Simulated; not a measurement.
Reference: C (Fd-3m), PBE, rigid bands (plane waves, PAW, scalar-relativistic); axes and stresses refer to this cell.

```
CELL_PARAMETERS angstrom
      0.00000     1.77690     1.77690
      1.77690     0.00000     1.77690
      1.77690     1.77690     0.00000
ATOMIC_POSITIONS crystal
  C  0.00000 0.00000 0.00000
  C  0.25000 0.25000 0.25000
```

Seebeck coefficient, p-type 1e19 cm⁻³: 335 μV/K
hole conductivity mass: 0.49 mₑ
band gap: 4.16 eV

Question: Change: biaxial stress in (001) of 33 GPa (compression positive). What happens to Seebeck coefficient, p-type 1e19 cm⁻³, hole conductivity mass, band gap?

Answer: Seebeck coefficient, p-type 1e19 cm⁻³ drops to 276 μV/K; hole conductivity mass falls to 0.41 mₑ; band gap drops to 3.83 eV.

Question: Change: uniaxial stress along [111] of -33 GPa (compression positive). What happens to Seebeck coefficient, p-type 1e19 cm⁻³, hole conductivity mass, band gap?

Answer: Seebeck coefficient, p-type 1e19 cm⁻³ decreases to 316 μV/K; hole conductivity mass moves little, to 0.48 mₑ; band gap moves little, to 4.04 eV.

Masses are for dilute carriers at 300 K, harmonic means over directions unless an axis is named. Seebeck coefficients are for the stated density at 300 K, with one relaxation time for all states and whether or not that doping can be reached. Spin-orbit coupling is left out unless a row names it. Stresses and pressures are the targets of the relaxation.  The structure type is held under load, also where the real crystal would transform.
